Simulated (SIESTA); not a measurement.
SIESTA run on NiO (Fm-3m, 4 atoms in the cell): self-consistent single point.

Level of theory: GGA PBE, numerical atomic orbitals DZP, PseudoDojo PBE standard norm-conserving potentials (rewritten from UPF to PSML) run with SIESTA.

The change in words: lattice scaled by 0.98. Reference geometry:
```
NiO
1.0
    4.28157     2.14079     2.14079
    2.14079     4.28157     2.14079
    2.14079     2.14079     4.28157
Ni O
2 2
Direct
  0.00000   0.00000   0.00000
  0.50000   0.50000   0.50000
  0.25000   0.25000   0.25000
  0.75000   0.75000   0.75000
```
Moments meant for the start (each program seeds them in its own way; μB, in the order of the atoms Ni Ni O O): 2.0 -2.0 0.0 0.0.

Reference input (self-consistent single point, DFT, GGA PBE, numerical atomic orbitals DZP, PseudoDojo PBE standard norm-conserving potentials (rewritten from UPF to PSML)): XC.functional = GGA; XC.authors = PBE; potentials = PseudoDojo PBE standard; PAO.BasisSize = DZP; PAO.EnergyShift = 0.005 Ry; MeshCutoff = 400 Ry; kgrid.MonkhorstPack = 7 7 7; OccupationFunction = FD; ElectronicTemperature = 580.23 K; Spin = polarized; DM.InitSpin = [1 +2.00, 2 -2.00, 3 +0.00, 4 +0.00]; MaxSCFIterations = 150. This run's input differs from it in these lines:

```diff
@@ -12,5 +12,5 @@
 %block LatticeVectors
-     4.281574000    2.140787000    2.140787000
-     2.140787000    4.281574000    2.140787000
-     2.140787000    2.140787000    4.281574000
+     4.195943000    2.097971000    2.097971000
+     2.097971000    4.195943000    2.097971000
+     2.097971000    2.097971000    4.195943000
 %endblock LatticeVectors
@@ -19,5 +19,5 @@
      0.000000000    0.000000000    0.000000000  1
-     8.091002242    8.091002242    8.091002242  1
-     4.045501121    4.045501121    4.045501121  2
-    12.136503363   12.136503363   12.136503363  2
+     7.929182160    7.929182160    7.929182160  1
+     3.964591080    3.964591080    3.964591080  2
+    11.893773240   11.893773240   11.893773240  2
 %endblock AtomicCoordinatesAndAtomicSpecies
```

Output, abridged:

```
        iscf     Eharris(eV)        E_KS(eV)     FreeEng(eV)     dDmax    Ef(eV) dHmax(eV)
   scf:    1    -9999.876594   -10017.894419   -10017.931523  0.717328 -2.209939 12.324289
     spin moment: {S} , |S| = {        0.0        0.0   -0.00000 }    -0.00000
   scf:    2   -10029.804933   -10024.450767   -10024.460357  0.075584 -2.968768  7.571928
     spin moment: {S} , |S| = {        0.0        0.0    0.00000 }     0.00000
   scf:    3   -10028.189251   -10028.109929   -10028.110319  0.114853 -4.089129  1.005987
     spin moment: {S} , |S| = {        0.0        0.0   -0.00000 }    -0.00000
   [... lines left out ...]
     spin moment: {S} , |S| = {        0.0        0.0    0.00000 }     0.00000
   scf:   12   -10028.192427   -10028.192425   -10028.192435  0.000187 -4.149152  0.002786
     spin moment: {S} , |S| = {        0.0        0.0   -0.00000 }    -0.00000
   scf:   13   -10028.192425   -10028.192425   -10028.192435  0.000106 -4.148941  0.002023
     spin moment: {S} , |S| = {        0.0        0.0    0.00000 }     0.00000
   scf:   14   -10028.192426   -10028.192426   -10028.192435  0.000038 -4.149107  0.000222
     spin moment: {S} , |S| = {        0.0        0.0    0.00000 }     0.00000
SCF Convergence by DM+H criterion
max |DM_out - DM_in|         :     0.0000379017
max |H_out - H_in|      (eV) :     0.0002216487
SCF cycle converged after 14 iterations

Using DM_out to compute the final energy and forces

siesta: E_KS(eV) =           -10028.1924

siesta: E_KS - E_eggbox =    -10028.1924

siesta: Atomic forces (eV/Ang):
     1   -0.000000   -0.000000   -0.000000
     2    0.000000    0.000000    0.000000
     3    0.000000    0.000000    0.000000
     4   -0.000000   -0.000000   -0.000000
   Tot    0.000000    0.000000    0.000000
   Max    0.000000
   Res    0.000000    sqrt( Sum f_i^2 / 3N )
   Max    0.000000    constrained

Stress tensor Voigt[x,y,z,yz,xz,xy] (kbar):       12.47       12.47       12.47        2.81        2.81        2.81
(Free)E + p*V (eV/cell)   -10028.4800
   [... lines left out ...]
siesta: FreeEng =    -10028.192435
siesta: Cell volume =         36.936769 Ang**3
siesta:         -12.47453829        -12.47452576  kBar
   [... lines left out ...]
              0.007   0.007   0.004   0.007   0.004

mulliken: Qtot =       24.000

Mulliken Atomic Populations:
Atom #   charge [q] valence [e]      Sz [e]  Species
     1     0.751776   17.248224    1.386301  Ni
     2     0.751776   17.248224   -1.386301  Ni
     3    -0.751776    6.751776   -0.000000  O
     4    -0.751776    6.751776   -0.000000  O
 Total     0.000000                0.000000
```

The run converged in 14 iterations. Against the reference run the free energy falls by 23.0 meV/atom, the pressure goes from -11.77 to -1.25 GPa and the gap on the mesh goes from 0.964 to 1.016 eV.

The starting cell has typed, rounded lattice constants, without a prior relaxation at this level. Its lattice was rescaled by a random factor within 2.5 % of one. For this run, on top of that: lattice scaled by 0.98. The magnetic order is the one reached from the typed start; others were not searched systematically. Values carry the incompleteness of an atom-centred basis.

Cost on one core of a shared machine: roughly 80 s.
